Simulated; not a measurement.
A (10,0) black phosphorus nanotube has 40 atoms in a period of 3.301 Å, a mean diameter of 15.38 Å, and lies 47 meV/atom over the flat sheet relaxed at the same level.

Calculation: PBE (plane waves to 420 eV, PAW). Mesh 1×1×10. No spin polarisation. One-dimensional cell, images about 11 Å apart. A hypothetical model, rolled from the flat sheet. Only distortions within the start's symmetry and period were free.

Question: The tube's axis is the sheet's zigzag direction, so the sheet is curved along its armchair direction. Which bending rigidity does this imply for that direction in the thin-plate picture? (The sheet is anisotropic, and the other direction has its own value.)

Answer: A plate bent to radius R stores D/(2R²) an area. The area an atom is π × 15.38 × 3.301/40 = 3.99 Å², so the stored energy is 0.047/3.99 = 0.0118 eV/Å². With R = 7.690 Å, D = 2R² × 0.0118 = 1.4 eV.
